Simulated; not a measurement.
By hand: formation energy of MgTe (wurtzite, P6₃mc) from the elements

Subject: the formation energy of MgTe (wurtzite, P6₃mc) from the elements. Reaction: Te (P3₁21) + Mg (hcp) → MgTe (wurtzite). A negative value means that the right-hand side lies lower. The value is per atom of the solid.

MgTe (wurtzite, P6₃mc), 4 atoms in the cell, strained: lattice held at the given values. Conventional cell: a = 4.5902 Å, b = 4.5902 Å, c = 7.4378 Å, α = 90.00°, β = 90.00°, γ = 120.00°.

Setting: static, neutral cells (PAW) whose structures rest at the PBE+D3(BJ) level. The program runs with its default PAW set. The runs are scalar-relativistic, without spin-orbit coupling.

Total energies of the cells in eV, at zero smearing width. They compare only within one column; the weights balance every element.

| cell | atoms | weight | PBE+D3(BJ) |
|---|---|---|---|
| MgTe (wurtzite) | 4 | +3/2 | -17812.20172 |
| Te (P3₁21) | 3 | −1 | -20941.18671 |
| Mg (hcp) | 2 | −3/2 | -3848.18914 |

PBE+D3(BJ): 3/2 × (-17812.20172) − (-20941.18671) − 3/2 × (-3848.18914) = -4.832 eV; dividing by 6 atoms gives -0.81 eV/atom.

What follows from the PBE+D3(BJ) value: A formula unit of MgTe has 2 atoms, so it forms with -0.8054 × 2 = -1.611 eV, or -155.4 kJ/mol at 96.485 kJ/mol per eV.
